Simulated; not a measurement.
A junction of Si and AlP (zinc blende or diamond type) with the (110) plane, the lattice of Si, an extra in-plane strain of -2 %, plain interfaces has a valence offset of -1.05 eV and a conduction offset of +0.02 eV (AlP less Si; cell of 7/7 layers).

Plane-wave PAW runs of the program at 420 eV without spin–orbit coupling: superlattices relaxed at PBE give the line-up of the potential, and HSE06 the edges of the strained bulks, on coarser meshes and at the points of PBE's edges. Conduction edges are the lowest valleys, and lattices are PBE's, which mostly lie over measured ones. Materials are held in the type named, stable or not, and perovskites are cubic and untilted by symmetry.

The pair is picked from cases where an offset moves by 0.05 eV or more; larger jumps than 0.2 eV per 1 % of strain, or 0.6 eV, are left out as doubtful line-ups.

Q: How do they change on going to an extra in-plane strain of +3 %, all else kept?

A: The valence offset stays within 0.05 eV, at -1.08 eV, and the conduction offset moves by +0.11 eV to +0.13 eV.
